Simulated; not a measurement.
## A computed series for Li2S: response to strain

The parent structure is Li$_{2}$S in the anti-fluorite structure (space group Fm-3m, No. 225; a = 5.655 Å). Axes: x, y, z lie along the cube axes.

Strains are applied to the cell and any free atomic positions relax.

Method: PBEsol, PAW, 420 eV (spin-orbit coupling left out).

```csv
uniaxial strain ε_zz (%),band gap (eV)
-3,3.03
-2.5,3.06
-2,3.09
-1.5,?
-1,3.15
-0.5,3.17
0,3.20
```

Q: Fit E_g = E₀ + Dε (ε in %) to the rows shown and predict the withheld row.

A: Least squares on the printed values gives E₀ = 3.20 eV, D = 56.4 meV per % of strain (largest residual 0.01 eV); this predicts 3.12 eV, and the run gives 3.12 eV, in agreement.

Whether these cells are dynamically stable was not tested.
